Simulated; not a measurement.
## Input and output of a self-consistent single point for InAs (F-43m, 2 atoms in the cell) (unnamed code)

Computed with LDA (PW92), PAW files made with PBE (plane waves; the unnamed code).

Input:

Unnamed-code input:
```yaml
# InAs
crystal:
  lattice:
    - [0.00000000, 3.02091000, 3.02091000]
    - [3.02091000, 0.00000000, 3.02091000]
    - [3.02091000, 3.02091000, 0.00000000]
  atoms:
    - { symbol: In, position: [0.00000000, 0.00000000, 0.00000000] }
    - { symbol: As, position: [0.25000000, 0.25000000, 0.25000000] }
basis:
  ecutwfc: 420.0
kpoints:
  mp_grid:
    grid: [7, 7, 7]
hamiltonian:
  xc: lda
  pseudopotentials:
    paw: { folder: ./paw }
    kind: paw
scf:
  occupations:
    method: fermi_dirac
    width: 0.05
output:
  forces: true
  eigenvalues: true
  stress: true
```

Output, abridged:

```
WARN dft: RAYON_NUM_THREADS=1 ignored (pool sized by the plan → 1); use --threads N
Pseudopotentials: kind: paw
Pseudopotential: In, paw, valence charge 13
Pseudopotential: As, paw, valence charge 15
Crystal: 2 atoms, lattice volume = 55.137 Å³
Basis set: ecut = 420 eV, 1067 PW (Γ)
Bands: 18, of which v1, the nominal top of the filled ones, is band 14 counted from 1 (13 counted from 0)
Symmetry: 24 space group operations
Space group: F-43m (ITA 216), of the structure as read, at distance tolerance 3.8e-5 Å
k-points: 20 of 343 (time reversal used)
PAW frozen core: In, regenerated for the run's functional, and the local potential with it
PAW frozen core: As, regenerated for the run's functional, and the local potential with it
Initial density: superposition of atomic densities (chi_scale 0.1, normalization cell, long waves kept (reshape's long-wave potential 0.00 eV rms))
Initial wavefunctions: pseudopotential atomic-orbital guess
Eigensolver: davidson
Functional: x = slater, c = lda
SCF iter   1: F=—  HF=-10231.419898 eV  |F-HF|=—  |Δ(HF+E_count)|=         —  Δρ=2.78e-2  dr2=3.80e-1  ethr=3.10e-3  ⟨swp⟩=6.0  Hψ=1815  notcnv=0
all-band conjugate gradients solve this SCF's bands
preconditioner: auto → none
SCF iter   2: F=—  HF=-10231.311431 eV  |F-HF|=—  |Δ(HF+E_count)|=   1.08e-1  Δρ=1.24e-2  dr2=6.36e-2  ethr=1.36e-3  ⟨swp⟩=2.0  Hψ=599  notcnv=0
SCF iter   3: F=—  HF=-10231.296607 eV  |F-HF|=—  |Δ(HF+E_count)|=   1.48e-2  Δρ=2.52e-3  dr2=7.86e-3  ethr=2.27e-4  ⟨swp⟩=2.8  Hψ=686  notcnv=0
SCF iter   4: F=—  HF=-10231.293239 eV  |F-HF|=—  |Δ(HF+E_count)|=   3.37e-3  Δρ=6.69e-4  dr2=1.18e-4  ethr=2.81e-5  ⟨swp⟩=2.0  Hψ=720  notcnv=0
SCF iter   5: F=—  HF=-10231.293263 eV  |F-HF|=—  |Δ(HF+E_count)|=   2.38e-5  Δρ=1.78e-4  dr2=5.87e-6  ethr=4.21e-7  ⟨swp⟩=3.0  Hψ=641  notcnv=0
SCF iter   6: F=—  HF=-10231.293264 eV  |F-HF|=—  |Δ(HF+E_count)|=   9.50e-7  Δρ=1.30e-5  dr2=3.92e-8  ethr=3.57e-10  ⟨swp⟩=3.6  Hψ=1555  notcnv=0
SCF iter   7: F=-10231.293264 eV  HF=-10231.293264 eV  |F-HF|=1.84e-8  |Δ(HF+E_count)|=   1.95e-8  Δρ=5.04e-6  dr2=1.25e-8  ethr=1.40e-10  ⟨swp⟩=5.0  Hψ=1619  notcnv=0
SCF 1 converged in 7 iterations: F = -10231.293264 eV  dr2 = 1.25e-8
SCF converged after 7 iterations
Free energy (F): -10231.293264 eV
Harris-Foulkes:  -10231.293264 eV  (|F-HF|=1.84e-8)
Internal energy: -10231.292599 eV  (E = F + TS)
E sigma→0 (E₀):  -10231.292932 eV
Entropy (-TS):   -0.000664 eV (-0.332 meV/atom)
Fermi energy:    7.436588 eV
--- Per-component energies (eV) ---
  E_band       = -326.311538
  E_kinetic    = 318.389273
  E_local      = -3482.826760  (includes V_loc(G=0)·N_el)
  E_nonlocal   = -59.470752
  E_hartree    = 1729.752178
  E_xc         = -212.278336
  E_vxc        = -164.608269  (∫ρ·V_xc dr)
  E_paw        = -6001.853622  (= ΣΔE_a)
  E_vpaw       = -397.292722  (= ΣTr[D̂ρ^β])
  E_aug_tail   = 0.000080  (compensation charges beyond the density's cutoff)
  E_ewald      = -2525.364424
  E_core_change = 2.359764  (= ΣΔE_core)
  E_smearing   = -0.000664  (= −TS)
  E_closure    = 0.000000  (closes the sum)
  Σ components = -10231.293264   (vs F -10231.293264, Δ=0.00e0)
--- Forces (eV/Å), atoms counted from 1 ---
  atom   1  In     0.00000000     0.00000000     0.00000000
  atom   2  As    -0.00000000    -0.00000000     0.00000000
  max |Σ_I F_I| component: 2.47e-16 eV/Å
--- Stress (GPa, compression-positive) ---
       -0.439238       0.000000      -0.000000
        0.000000      -0.439238       0.000000
        0.000000       0.000000      -0.439238
  P = ⅓ Tr σ = -0.4392 GPa (-4.392 kbar)
  The stress holds the Pulay correction. Without it, at fixed plane waves, as pw.x and ABINIT print it: P = -0.4621 GPa
--- Band table (eV; the first three rows and the last of 20) ---
  k-point 0: bands = ["-27.7618", "-27.7618", "-27.7618", "-27.7539", "-27.7539", "-6.9538", "-6.9538", "-6.9538", "-6.8246", "-6.8246", "-4.5572", "6.9683", "7.3974", "7.3974", "7.3974", "11.2309", "11.2309", "11.2309"]
  k-point 1: bands = ["-27.7618", "-27.7618", "-27.7618", "-27.7539", "-27.7539", "-6.9816", "-6.9461", "-6.9461", "-6.8247", "-6.8247", "-4.3451", "5.1449", "7.1504", "7.1504", "8.4361", "11.4518", "11.5840", "11.5840"]
  k-point 2: bands = ["-27.7619", "-27.7617", "-27.7617", "-27.7539", "-27.7539", "-7.0385", "-6.9313", "-6.9313", "-6.8226", "-6.8226", "-3.7852", "3.1392", "6.7138", "6.7138", "8.4278", "12.0167", "12.0167", "12.8606"]
  k-point 19: bands = ["-27.7619", "-27.7617", "-27.7614", "-27.7539", "-27.7536", "-7.1200", "-6.9027", "-6.8807", "-6.8406", "-6.8164", "-2.5329", "1.6324", "4.1309", "5.0095", "10.4994", "11.9500", "12.8302", "13.8535"]
```

The run converged in 7 iterations.

The starting cell has typed, rounded lattice constants, without a prior relaxation at this level. Its lattice was rescaled by up to half a per cent. The unnamed code's pressure includes its estimate of the finite-basis (Pulay) stress. The run gives no clean gap (levels at the Fermi energy touch, overlap or are partly filled at this smearing), which alone does not show that the compound is a metal.
